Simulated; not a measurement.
## A computed series for SiC: alloy series

The reference is SiC in the wurtzite structure (space group P6_3mc, No. 186).

```
CELL_PARAMETERS angstrom
      3.07590     0.00000     0.00000
     -1.53795     2.66381     0.00000
      0.00000     0.00000     5.04769
ATOMIC_POSITIONS crystal
  Si 0.66667 0.33333 0.00051
  Si 0.33333 0.66667 0.50051
  C  0.66667 0.33333 0.62469
  C  0.33333 0.66667 0.12469
```

The other end (x = 1) is PtC in the wurtzite structure (space group P6_3mc, No. 186; a hypothetical phase, not in the database extracts checked): 12.72 Å³/atom, gap zero; this end may not be an ambient phase.

Pt replaces a fraction x of Si; each row is one arrangement (x, atoms in the cell, starting space group or random), fully relaxed.

All numbers come from PBEsol (PAW; 420 eV plane waves; spin-orbit coupling left out).

Notes on the quantities. mixing energy: to 0.01 eV only: unlike meshes or grids; against an end that may be hypothetical; deviation of the volume from the linear: Vegard-type) interpolation.

| case | shortest interatomic distance | mixing energy | deviation of the volume from the linear |
|---|---|---|---|
| base | 1.883 Å | – | – |
| x(Pt) = 0.25, 8 atoms, P3m1 | 1.857 Å | +0.07 eV/atom | -0.6 % |
| x(Pt) = 0.5, 8 atoms, P3m1 | 1.884 Å | +0.06 eV/atom | +0.2 % |
| x(Pt) = 0.5, 4 atoms, P3m1 | 1.844 Å | +0.10 eV/atom | -1.3 % |
| x(Pt) = 0.5, 8 atoms, Pmn2_1 | 1.843 Å | +0.14 eV/atom | -1.1 % |

Each cell is one ordered arrangement of few atoms, which overstates ordering effects compared with a random alloy. Stability against distortions was not tested. The final runs are not spin-polarised. PtSi3C4 has a high density of states at the Fermi level and may be magnetic at this level.
